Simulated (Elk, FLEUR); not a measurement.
# TbFeSi (P4/nmm, 6 atoms in the cell) computed with different codes at matched settings

Self-consistent single point.

```xyz
6
Lattice="4.0988 0.0000 0.0000 0.0000 4.0988 0.0000 0.0000 0.0000 6.5262" Properties=species:S:1:pos:R:3 pbc="T T T"
Tb     0.0000     2.0494     2.0377
Tb     2.0494     0.0000     4.4885
Fe     0.0000     0.0000     0.0000
Fe     2.0494     2.0494     0.0000
Si     0.0000     2.0494     5.3732
Si     2.0494     0.0000     1.1531
```
Moments meant for the start (each program seeds them in its own way; μB, in the order of the atoms Tb Tb Fe Fe Si Si): 6.0 6.0 0.0 0.0 0.0 0.0.

All programs got the same cell, k-point mesh and kind of occupations (in Elk's words: spinpol = true; swidth = 0.00183747 Ha), and both started with parallel moments on the Tb atoms, though not of equal size; potentials, basis and cutoffs are each program's usual ones.

| code | model | size of the net moment (μB/atom) | cutoff |
|---|---|---|---|
| Elk | PBEsol, all-electron FP-LAPW, Elk's shipped species files, APW+lo basis with extra local orbitals | 2.04 | rgkmax 7.5 |
| FLEUR | PBEsol, all-electron FLAPW (FLEUR), scalar-relativistic valence | 2.04 | Kmax 4 1/bohr |

The spread over the programs that give each value: size of the net moment within 0.00 μB/atom.

The starting cell comes from a database of computed structures (which also holds hypothetical and non-ambient phases and stackings), without a prior relaxation at this level. Its lattice was rescaled by a random factor within 2.5 % of one. On Elk's run: Spin-orbit coupling is off. The magnetic order is the one reached from the typed start; others were not searched systematically. With U or open f shells several self-consistent states can exist. The f electrons are in the valence without U or exact exchange, which can misplace them near the Fermi level. Spin-orbit terms, which matter for f shells, are left out. Values depend on the basis (sphere radii, cutoffs, local orbitals), which need not be converged.

Task: What does the agreement in the net moment suggest, and what cannot be compared?

Result: Both programs give the same net moment to the digits shown, though their bases and sphere radii differ, which suggests that they reached the same magnetic state. It does not show that this state is the lowest. The zero of total energies and Fermi levels follows the potentials and each program's conventions, so they are not compared here. Elk and FLEUR treat all electrons, but the usual bases taken here (sphere radii, linearisation, local orbitals, empty states) were not tested for convergence, so the agreement in this one value does not show that other properties are converged. Site moments depend on each program's spheres or projections; the total moment of the cell does not.

Left out of this page: unnamed code (with a known weakness of the program); Quantum ESPRESSO (stopped by limits of time or memory).
